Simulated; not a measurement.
One system, several functionals: Li2O (antifluorite), {111} plane, cut in the gap of 1.34 Å between Li and Li layers, slip along 1/2<112>

Plane waves (420 eV; r2SCAN 500 eV), PAW. Every level runs on PBE's geometry and lattice, references too; where a level's own lattice differs, its energies carry a bias. One fault in a tilted cell, atoms relaxed along the normal alone, height held. The relaxation kept the symmetry of its start, so a lower minimum of less symmetry isn't excluded. Γ-centred 9×9×2 mesh, Fermi-Dirac smearing of 0.05 eV. No spin-orbit coupling.

```csv
level,"highest fault energy of the shifts 1/6, 1/3, 1/2 and 2/3 (J/m²)",pressure of the bulk reference at PBE's lattice (GPa),cost of a single point against PBEsol's (rough)
LDA,1.57,-6.9,1.0
PBEsol,1.75,-2.4,1
PBE,1.83,0.0,like PBEsol
r2SCAN,1.80,-2.8,2
```
